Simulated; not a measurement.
This concerns the surface energy of the Rh(111) slab, the mean of its two faces. Reaction: 9 Rh (fcc) → cell A.

A: a slab of Rh (fcc, Fm-3m) cut along (111), 9 atoms, hexagonal cell of 2.71 Å (6.4 Å²), symmetry P-3m1 within 0.02 Å, 17.6 Å thick under 16 Å of vacuum, in-plane vectors held at the crystal's; planes from bottom to top: Rh × 9; all atoms within 0.5 Å of the crystal's sites, in a cell too small to show a reconstruction; spin state with PBE: run without spin.

Method: PAW, neutral cells at 0 K with nuclei at rest, on structures from PBE. The program runs with its PAW set soft_1. Other levels take these structures. The lattices are those relaxed with PBE, so at other levels the solids can be strained, which adds to the spread. A dispersion term was computed only with PBE (D3(BJ)) and r2SCAN (D4), and is taken off here.

Measured surface energy, not of this face alone: 2.70 J/m² (liquid surface tension extrapolated to 0 K by a phenomenological method; average over faces; as tabulated in Patra and co-workers, 2017, arXiv:1702.08515). It is no value for one ideal face, so it sets the scale and ranks no level.

**Question.** What do the levels (PBE, LDA, PBEsol, RPBE, r2SCAN) give beside the measured value?

**Answer.** 
```tsv
Level	computed (J/m²)	computed less measured
PBE	2.05	-0.65
LDA	2.63	-0.07
PBEsol	2.45	-0.25
RPBE	1.81	-0.89
r2SCAN	2.28	-0.42
```

The levels shown span 0.82 J/m², from RPBE (1.81) to LDA (2.63).
